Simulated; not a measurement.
```
CELL_PARAMETERS angstrom
      2.44102    -0.00050     0.00326
     -1.22094     2.16242    -0.01476
      0.00860    -0.04001     6.59597
ATOMIC_POSITIONS crystal
  B  0.33001 0.66000 0.24998
  B  0.66999 0.34000 0.75002
  N  0.33848 0.67686 0.75002
  N  0.66152 0.32314 0.24998
```

No spin polarisation.

The values are results of PBE-D3(BJ), scalar-relativistic without spin-orbit coupling, not measurements. k-mesh 15×15×5 (Γ-centred); smearing 0.05 eV (Fermi–Dirac).

Predict the smallest direct gap, gap character, space group and band gap.


```json
{
 "smallest_direct_gap": "4.72 eV",
 "gap_character": "indirect, k = (0.400, 0.267, 0) in the run's primitive reciprocal basis → Z",
 "space_group": "P-1 (No. 2)",
 "band_gap": "4.21 eV"
}
```

The cells carry an imposed strain or load. Whether these cells are dynamically stable was not tested. The cell was made from BN in the h-BN type structure (space group P6_3/mmc, No. 194; layered, stacked along the Cartesian z axis) by this change: strain tensor (xx, yy, zz, yz, xz, xy) = (−2.61, −0.39, −0.27, −0.61, +0.13, −0.02) %.
